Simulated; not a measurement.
Band offset of BP/AlN (110) on SiC by the potential line-up, from a (110) superlattice of 7 layers of BP and 7 of AlN (both in the zinc blende type), in-plane lattice that of SiC; the cell holds B7P7Al7N7 (AlN held in this type, which need not be the stable form). The bulk edges are also those of crystals strained to SiC in the plane and relaxed along the normal, so their gaps aren't those of unstrained BP and AlN. Offsets are the edge of AlN less that of BP.

Values marked by level come from PBE (plane waves to 420 eV, PAW); HSE06 (plane waves to 420 eV, PAW). Geometries and values that name no level are of the first. No spin–orbit coupling; PBE gaps are too small against experiment. Its k-point mesh 8×6×1, Fermi–Dirac width 0.01 eV. HSE06 ran on meshes of its own (6×5×6); its edges and gaps are taken over the mesh and over extra points off it, mostly where PBE has its edges.

| quantity (eV) | BP | AlN |
|---|---|---|
| valence edge over the bulk's mean potential (HSE06) | 7.831 | 2.579 |
| conduction edge over the same (HSE06) | 9.002 | 7.079 |

In the superlattice the mean electrostatic potential energy in AlN lies +1.653 eV against that in BP (PBE).

Q: Work out the offsets and the type of alignment.

A: Valence: 2.579 − (7.831) + (+1.653) = -3.60 eV. Conduction: 7.079 − (9.002) + (+1.653) = -0.27 eV. The junction is type II (staggered).
